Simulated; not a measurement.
DFT, r2SCAN, plane waves, the program's default PAW files: AgSbTe2 (from the phase in space group 166, mp-12360), 4 atoms. Basis and mesh were picked for this test and aren't claimed converged.

```
Property                                                        Value
------------------------------  -------------------------------------
cell                            7.41, 7.41, 7.41 Å; 34.4, 34.4, 34.4°
task                                                     single point
k mesh                                                          6×6×6
hamiltonian.xc                                                 r2scan
kind of files                                                     paw
scf.occupations.method                                    fermi_dirac
scf.occupations.width                                         0.05 eV
output.forces                                                    true
binding of workers (--pin)                                        off
k-point pools (--kpoint-pools)                                      1
memory maximum (--max-ram)                                       8GiB
accuracy                                             medium (default)
basis.precision                                        auto (default)
basis.xc_grid                                             4 (default)
scf.eigensolver.kind                                   auto (default)
scf.convergence.dr2_threshold                   1.15383e-07 (default)
scf.lower_state_search                                light (default)
k-points after symmetry                                            32
bands at the start                                                 38
electrons                                                          66
plane waves at Γ                                                 2911
cutoff (eV)                                                       500
FFT grid                                                     32×32×60
symmetry operations                                                12
```

Settings of this run: scf.mixing.algorithm = anderson, scf.mixing.preconditioner = auto, scf.mixing.ndim = 1, scf.algorithm = auto; 4 threads.

| iteration | dr2 (eV) | Hψ |
|---|---|---|
| 1 | 5.30e-2 | 4874 |
| 2 | 1.21e-2 | 2065 |
| 3 | 1.24e-2 | 1851 |
| 4 | 2.45e-2 | 2440 |
| 5 | 7.74e-2 | 2721 |
| 6 | 1.57e-1 | 2912 |
| 7 | 6.14e-1 | 3330 |
| 8 | 8.39e-1 | 3506 |
| 9 | 3.84e0 | 5048 |
| 10 | 5.81e0 | 4818 |
| 11 | 3.13e1 | 5459 |
| 12 | 2.27e1 | 5517 |
| 13 | 1.06e2 | 6173 |
| 14 | 8.56e1 | 6563 |
| … | … | … |
| 25 | 7.15e2 | 11906 |
| 26 | 1.34e3 | 15585 |
| 27 | 2.22e3 | 31281 |
| 28 | 7.77e2 | 14596 |
| 29 | 4.41e2 | 14109 |
| 30 | 7.00e2 | 14032 |
| 31 | 5.30e2 | 12546 |
| 32 | 9.11e2 | 13715 |
| … | … | … |
| 42 | 3.73e1 | 20696 |
| 43 | 3.09e-1 | 10951 |
| 44 | 6.88e-3 | 7550 |
| 45 | 5.16e-5 | 6641 |
| 46 | 1.93e-6 | 4129 |
| 47 | 8.60e-8 | 5081 |
| 48 | 5.06e-10 | 4262 |
| 49 | 5.09e-10 | 4357 |

It converged after 49 SCF iterations (all cycles of the run, searches included).

Q: Which change of one setting makes this cycle converge in far fewer steps?

A: This is not unique; one that fits is scf.mixing.ndim = not set (7 SCF iterations (all cycles of the run, searches included)) or scf.mixing.ndim = 16 (7 SCF iterations (all cycles of the run, searches included)) or scf.mixing.ndim = 4 (8 SCF iterations (all cycles of the run, searches included)), all else kept. The first change moves the result by: energy under 0.001 meV/atom, forces (largest component) 0.011 meV/Å. Counts are of single runs.

Keys are those of the program.
